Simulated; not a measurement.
ceria: the defect extra electron seeded on Ce

The numbers are results of PBE, PAW (plane waves to 420 eV), not measurements. Set-up: 96-site cell; Γ-point k-points; start: electron seeded on Ce; no Hubbard U; zone-centre errors of half an eV possible; relaxed from one start, so a lower configuration may exist.

Neighbours after relaxation, in Å: of the Ce atom: O 2.36, O 2.36, O 2.37, O 2.37, O 2.37, O 2.37, O 2.37, O 2.37.

```
charge  moment (μB)  largest move off a lattice site (Å)
------  -----------  -----------------------------------
−1†      fractional                                 0.00
```

† Not settled in this cell, so no level is given: charge −1: fractional moment.

At this level the carrier isn't trapped on one atom: none holds more than 0.03 μB. That is a known failure of PBE without a U, which spreads 4f electrons out too much; in real ceria an extra electron localises on one Ce as a small polaron (Ce³⁺).

All states together cost around 30 core-minutes (rough).
